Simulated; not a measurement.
The reference is BeS in the zinc blende structure (space group F-43m, No. 216; a = 4.876 Å). Axes: x, y, z lie along the cube axes.

Computed with PBE, PAW, 420 eV (scalar-relativistic without spin-orbit coupling).

For the base:

| Item | Value |
|---|---|
| Smallest direct gap | 5.61 eV |
| Valence-band top at Γ | 0.00, 0.00, 0.00 eV |

It is then changed as follows: compressive biaxial strain of 3.00 % in the plane normal to [001], as in epitaxy on a mismatched substrate; the out-of-plane cell vector and the atoms relax.

Question: How does this affect the ratio −ε⊥/ε∥, energy relative to the base, smallest direct gap and valence-band top at Γ?

Answer: The ratio −ε⊥/ε∥ is 0.75; the energy rises by 15 meV/atom; the smallest direct gap shrinks by 0.14 eV, from 5.61 eV to 5.47 eV; the valence-band top at Γ (three highest levels, from the VBM) becomes 0.00, 0.00, -0.32 eV (base: 0.00, 0.00, 0.00 eV).

Whether these cells are dynamically stable was not tested.
